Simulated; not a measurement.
# Br on Ru(0001)

Model: Ru(0001), 3x3 cell, 3 layers, lowest layer fixed; cell 8.1 x 8.1 Å at 60°; about 4 Å thick over the host's atoms, 9 atoms held. Computed with PBE-D3(BJ) (plane waves to 420 eV, PAW). k mesh 4 x 4 x 1. The slab states were run without spin polarisation. No spin-orbit coupling. Results hold for this slab, coverage and mesh. Each barrier is the saddle point's height over the relaxed start (climbing-image NEB, finished by a saddle search where needed); no vibrational corrections are included. The saddle order is not shown. The ends were relaxed from one prepared geometry each.

| step | adsorption (eV) | barrier (eV) | reaction energy (eV) | product desorption (eV) | outcome |
|---|---|---|---|---|---|
| Br adatom hops from its lowest site to the site near above Ru of a lower layer | - | 0.18 | 0.04 | - | single barrier |
| Br adatom hops by one surface period along a (2.7 Å) | - | - | 0.00 | - | the path is no single step: it dips on the way, to +0.06 eV against the start (images of the band, not relaxed states; only the highest image climbs, so other tops are lower bounds), and its highest point lies 0.18 eV over the start, 0.18 eV over the lowest state before it and 0.18 eV over the lowest state after it; reaction energy between the relaxed ends 0.00 eV |

Negative energies mean that energy is released. Adsorption energies are against the free molecule and the surface state that the step starts from.
